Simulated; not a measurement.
Br_F in rock-salt LiF: one set of geometries, relaxed with PBE, evaluated (PAW, plane waves to 420 eV, 500 eV under r2SCAN) with PBE, r2SCAN.

Set-up: 64-site cell; 2×2×2 shifted k-points; start: the F site; charged states image-corrected; finite-size errors of tenths of an eV; flagged in the runs: a doubtful potential alignment.

```tsv
quantity	PBE	r2SCAN
host gap (eV)	8.83	9.79
ε(+1/0) above the VBM (eV)	0.94	1.14
largest moment on one atom at charge +1 (μB)	0.38	0.42
neutral formation energy against solid bromine, F2 molecule in a box (eV)	5.28	5.09
```

PBE narrows the gap by 0.96 eV against r2SCAN, the highest level run, and puts the (+1/0) level 0.20 eV closer to the valence-band maximum.

The program is a first-principles code.
